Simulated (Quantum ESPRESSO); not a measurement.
Quantum ESPRESSO run on Ge (R-3m, 2 atoms in the cell): relaxation of the atoms.

Level of theory: PBE, PSlibrary ultrasoft (PBE) pseudopotentials (plane waves; Quantum ESPRESSO).

Input as run:

```fortran
&control
   calculation = 'relax'
   prefix = 'pwscf'
   outdir = './tmp/'
   pseudo_dir = './'
   forc_conv_thr = 1.9e-03
/
&system
   ibrav = 0
   celldm(1) = 7.5982376715
   nat = 2
   ntyp = 1
   ecutwfc = 30
   ecutrho = 180
   occupations = 'smearing'
   smearing = 'fd'
   degauss = 0.000734986
/
&electrons
   conv_thr = 1.0d-10
   mixing_beta = 0.7
/
&ions
/
ATOMIC_SPECIES
Ge    72.6300  Ge.pbe-n-rrkjus_psl.1.0.0.UPF
CELL_PARAMETERS alat
   0.0000000000     0.7071067812     0.7071067812
   0.7071067812     0.0000000000     0.7071067812
   0.7071067812     0.7071067812     0.0000000000
ATOMIC_POSITIONS crystal
Ge    0.0152300000    0.0152300000    0.0152300000
Ge    0.2500000000    0.2500000000    0.2500000000
K_POINTS automatic
8 8 8  0 0 0
```

Output, abridged:

```
     Self-consistent Calculation

     iteration #  1     ecut=    30.00 Ry     beta= 0.70

     Threshold (ethr) on eigenvalues was too large:
     Diagonalizing with lowered threshold

     total energy              =     -23.55814914 Ry
     estimated scf accuracy    <       0.03085491 Ry

     iteration #  2     ecut=    30.00 Ry     beta= 0.70

     total energy              =     -23.55892278 Ry
     estimated scf accuracy    <       0.00163384 Ry

     iteration #  3     ecut=    30.00 Ry     beta= 0.70

     total energy              =     -23.55897158 Ry
     estimated scf accuracy    <       0.00001681 Ry

   [... 2 blocks of this kind left out ...]

     iteration #  6     ecut=    30.00 Ry     beta= 0.70

     total energy              =     -23.55897509 Ry
     estimated scf accuracy    <          1.4E-10 Ry

     iteration #  7     ecut=    30.00 Ry     beta= 0.70
     End of self-consistent calculation

     the Fermi energy is     5.7185 ev

!    total energy              =     -23.55897509 Ry
     estimated scf accuracy    <          9.7E-12 Ry
     smearing contrib. (-TS)   =      -0.00001127 Ry
     internal energy E=F+TS    =     -23.55896382 Ry

     convergence has been achieved in   7 iterations

     Forces acting on atoms (cartesian axes, Ry/au):

     atom    1 type  1   force =    -0.04719611   -0.04719611   -0.04719611
     atom    2 type  1   force =     0.04719611    0.04719611    0.04719611

     Total force =     0.115606     Total SCF correction =     0.000000

     BFGS Geometry Optimization
     Energy error            =      1.3E-02 Ry
     Gradient error          =      4.7E-02 Ry/Bohr

     number of scf cycles    =   1
     number of bfgs steps    =   0

   [... lines left out ...]
     the Fermi energy is     5.6554 ev
!    total energy              =     -23.56987722 Ry
     Total force =     0.000720     Total SCF correction =     0.000000
     bfgs converged in   4 scf cycles and   3 bfgs steps
   [... lines left out ...]
     (criteria: energy <  1.0E-04 Ry, force <  1.9E-03 Ry/Bohr)

     End of BFGS Geometry Optimization

     Final energy             =     -23.5698772231 Ry

     File ./tmp/pwscf.bfgs deleted, as requested
Begin final coordinates

ATOMIC_POSITIONS (crystal)
Ge               0.0076898344        0.0076898344        0.0076898344
Ge               0.2575401656        0.2575401656        0.2575401656
End final coordinates

   JOB DONE.
```

The run converged. 

Summary of the result:
| Property | Value |
|---|---|
| Free energy E − TS | -320.6845 eV |
| Fermi level (on the code's own zero) | 5.66 eV |
| Largest force (vector length) | 0.013 eV/Å |
| Relaxation steps | 3 |

The starting cell has typed, rounded lattice constants, without a prior relaxation at this level. Its lattice was rescaled by up to half a per cent. For this run, on top of that: one atom moved by 0.15 angstrom. The undisplaced crystal is diamond-structure Ge, and the relaxation brings the atoms back to it within the force threshold, with the cell held fixed.
